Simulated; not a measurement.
Take AgCl in the rock salt structure (space group Fm-3m, No. 225; a = 5.6115 Å) as the base. Axes: x, y, z lie along the cube axes.

Computed with PBE (PAW; 420 eV plane waves; no spin-orbit coupling).

Base values:

- Band gap = 0.92 eV
- Smallest direct gap = 2.88 eV

Now apply this change: tensor shear ε_xy = +1.14 % (engineering shear γ = 0.0228); the atoms relax in the strained cell.

Task: How does this affect the band gap, smallest direct gap and energy relative to the base?

Result: The band gap drops by 0.02 eV to 0.90 eV; the smallest direct gap rises by 0.03 eV to 2.91 eV; the energy hardly moves.

Stability against distortions was not tested.
